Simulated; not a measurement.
Start of a relaxation of (GaP)4/(AlAs)4 wurtzite (10-10) superlattice on GaP (GaP and AlAs held in this type, which need not be the stable form):

```xyz
32
Lattice="3.8820 0.0000 0.0000 0.0000 6.3958 0.0000 0.0000 0.0000 27.8227" Properties=species:S:1:pos:R:3 pbc="T T T"
Ga     0.0000     0.0000     0.0000
P      0.0000     2.4048     0.0000
Ga     1.9410     3.1979     1.1204
P      1.9410     5.6027     1.1204
Ga     1.9410     0.0000     3.3612
P      1.9410     2.4048     3.3612
Ga     0.0000     3.1979     4.4816
P      0.0000     5.6027     4.4816
Ga     0.0000     0.0000     6.7224
P      0.0000     2.4048     6.7224
Ga     1.9410     3.1979     7.8428
P      1.9410     5.6027     7.8428
Ga     1.9410     0.0000    10.0836
P      1.9410     2.4048    10.0836
Ga     0.0000     3.1979    11.2040
P      0.0000     5.6027    11.2040
Al     0.0000     0.0000    13.5226
As     0.0000     2.4048    13.5226
Al     1.9410     3.1979    14.7208
As     1.9410     5.6027    14.7208
Al     1.9410     0.0000    17.1171
As     1.9410     2.4048    17.1171
Al     0.0000     3.1979    18.3152
As     0.0000     5.6027    18.3152
Al     0.0000     0.0000    20.7115
As     0.0000     2.4048    20.7115
Al     1.9410     3.1979    21.9097
As     1.9410     5.6027    21.9097
Al     1.9410     0.0000    24.3060
As     1.9410     2.4048    24.3060
Al     0.0000     3.1979    25.5041
As     0.0000     5.6027    25.5041
```

These are PBE (plane waves to 420 eV, PAW) values and carry that method's errors. Scalar-relativistic, without spin–orbit coupling. Its k-point mesh 6×4×1, Fermi–Dirac width 0.01 eV.

Held fixed: cell quantities a, b, angles; free forces relaxed under 0.02 eV/Å.

Task: What does it relax into, and how much energy is released?

Result: The energy falls by 0.166 eV, and the end has space group Pmc2_1, which the start had and the run cannot lower.

```xyz
32
Lattice="3.8820 0.0000 0.0000 0.0000 6.3958 0.0000 0.0000 0.0000 27.7973" Properties=species:S:1:pos:R:3 pbc="T T T"
Ga     0.0000     0.0448     0.0306
P      0.0000     2.4229    -0.0297
Ga     1.9410     3.2315     1.0975
P      1.9410     5.6216     1.1336
Ga     1.9410     0.0329     3.3701
P      1.9410     2.4259     3.3410
Ga     0.0000     3.2311     4.4639
P      0.0000     5.6235     4.4896
Ga     0.0000     0.0333     6.7299
P      0.0000     2.4256     6.7042
Ga     1.9410     3.2308     7.8237
P      1.9410     5.6238     7.8528
Ga     1.9410     0.0336    10.0963
P      1.9410     2.4237    10.0602
Ga     0.0000     3.2427    11.1632
P      0.0000     5.6208    11.2235
Al     0.0000    -0.0512    13.4912
As     0.0000     2.3862    13.4771
Al     1.9410     3.1609    14.7167
As     1.9410     5.5907    14.7549
Al     1.9410    -0.0380    17.1002
As     1.9410     2.3899    17.0538
Al     0.0000     3.1602    18.3001
As     0.0000     5.5884    18.3504
Al     0.0000    -0.0377    20.6910
As     0.0000     2.3905    20.6407
Al     1.9410     3.1599    21.8909
As     1.9410     5.5878    21.9373
Al     1.9410    -0.0370    24.2744
As     1.9410     2.3928    24.2362
Al     0.0000     3.1467    25.4999
As     0.0000     5.5841    25.5140
```
